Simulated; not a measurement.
```
CELL_PARAMETERS angstrom
      4.68628     0.00000     0.00000
     -2.34314     4.05843     0.00000
      0.00000     0.00000    57.58049
ATOMIC_POSITIONS crystal
  In 0.00000 0.00000 0.99998
  Sb 0.00000 0.00000 0.05011
  In 0.66667 0.33333 0.06680
  Sb 0.66667 0.33333 0.11665
  In 0.33333 0.66667 0.13332
  Sb 0.33333 0.66667 0.18317
  In 0.00000 0.00000 0.19993
  Sb 0.00000 0.00000 0.25006
  In 0.33333 0.66667 0.26675
  Sb 0.33333 0.66667 0.31656
  In 0.66667 0.33333 0.33332
  Sb 0.66667 0.33333 0.38344
  In 0.33333 0.66667 0.40014
  Sb 0.33333 0.66667 0.44998
  In 0.00000 0.00000 0.46665
  Sb 0.00000 0.00000 0.51650
  In 0.66667 0.33333 0.53327
  Sb 0.66667 0.33333 0.58339
  In 0.00000 0.00000 0.60008
  Sb 0.00000 0.00000 0.64990
  In 0.33333 0.66667 0.66665
  Sb 0.33333 0.66667 0.71677
  In 0.00000 0.00000 0.73347
  Sb 0.00000 0.00000 0.78331
  In 0.66667 0.33333 0.79999
  Sb 0.66667 0.33333 0.84984
  In 0.33333 0.66667 0.86660
  Sb 0.33333 0.66667 0.91673
  In 0.66667 0.33333 0.93342
  Sb 0.66667 0.33333 0.98323
```

Method: PBE (plane waves to 420 eV, PAW). Spin–orbit coupling is left out; with elements this heavy it can move edges by tenths of an eV. Its k-point mesh 12×12×1, Fermi–Dirac width 0.01 eV.

### Question
Which polytype is this, and how does it compare with the cubic form?

### Answer
InSb 15R (hcchc), stacking ACBABCBACABACBC, hexagonality 40 %, space group R3m (a stacking that need not occur in nature); +4.4 meV/atom against 3C, layer spacing over a = 0.8191 (ideal 0.8165).
